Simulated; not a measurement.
```
CELL_PARAMETERS angstrom
      7.52646     0.00000     0.00000
     -3.76323     6.51810     0.00000
      0.00000     0.00000    27.83800
ATOMIC_POSITIONS crystal
  B  0.11072 0.22170 0.33041
  B  0.11070 0.55549 0.33212
  B  0.11098 0.88928 0.33041
  B  0.44430 0.22213 0.33073
  B  0.44451 0.55521 0.33212
  B  0.44479 0.88930 0.33212
  B  0.77787 0.22217 0.33073
  B  0.77783 0.55570 0.33073
  B  0.77830 0.88902 0.33041
  N  0.22210 0.11119 0.32898
  N  0.22185 0.44423 0.33157
  N  0.22238 0.77815 0.33157
  N  0.55565 0.11109 0.33005
  N  0.55544 0.44435 0.33005
  N  0.55577 0.77762 0.33157
  N  0.88881 0.11092 0.32898
  N  0.88891 0.44456 0.33005
  N  0.88908 0.77790 0.32898
  Pd 0.00000 0.00000 0.43402
  Pd 0.14278 0.42845 0.43262
  Pd 0.28567 0.85722 0.43262
  Pd 0.42905 0.28510 0.43338
  Pd 0.57155 0.71433 0.43262
  Pd 0.71490 0.14395 0.43338
  Pd 0.85605 0.57095 0.43338
  Pd 0.19068 0.23888 0.51243
  Pd 0.33333 0.66667 0.51211
  Pd 0.47482 0.09448 0.51222
  Pd 0.61966 0.52518 0.51222
  Pd 0.76112 0.95180 0.51243
  Pd 0.90552 0.38034 0.51222
  Pd 0.04820 0.80932 0.51243
  Pd 0.23810 0.04762 0.58976
  Pd 0.38095 0.47619 0.58960
  Pd 0.52381 0.90476 0.58960
  Pd 0.66667 0.33333 0.58942
  Pd 0.80952 0.76190 0.58976
  Pd 0.95238 0.19048 0.58976
  Pd 0.09524 0.61905 0.58960
  Pd 0.00000 0.00000 0.66883
  Pd 0.14286 0.42857 0.66874
  Pd 0.28571 0.85714 0.66874
  Pd 0.42857 0.28571 0.66868
  Pd 0.57143 0.71429 0.66874
  Pd 0.71429 0.14286 0.66868
  Pd 0.85714 0.57143 0.66868
```

Calculation: PBE+D3(BJ) (plane waves to 420 eV, PAW). No spin–orbit coupling. Its k-point mesh 5×5×1, Fermi–Dirac width 0.05 eV. A dipole correction is on.

Problem. Name the layers and their stacking, and give its binding and band alignment.

Solution. Pd-slab (√7×√7) on hBN (3×3), twisted by 19.1° (the planes next to the gap being B/N below and Pd above; layers strained to one cell); the local minimum reached from a spacing of 3.1 Å, and another start can end elsewhere.
- step of the vacuum level across the stack (top less bottom) = +0.99 eV
- in-plane strain of Pd-slab against the same thin slab relaxed alone = +5.2 %
- interaction energy of the frozen layers = -38.8 meV/Å²
- end of the close start of the same cell = spacing 2.81 Å, energy 0.0 meV/Å² against this one
- interaction energy without the D3 term at this geometry = +4.3 meV/Å²
- work functions of the lower and upper faces = 4.18 and 5.17 eV
- electron and hole barriers of hBN, by shifting the isolated sheet's edges rigidly with the potential inside it = 2.87 and 1.80 eV
- work function of the free Pd-slab face = 5.18 eV
- electron barrier by the Schottky–Mott rule, from the layers frozen as in the stack = 4.13 eV
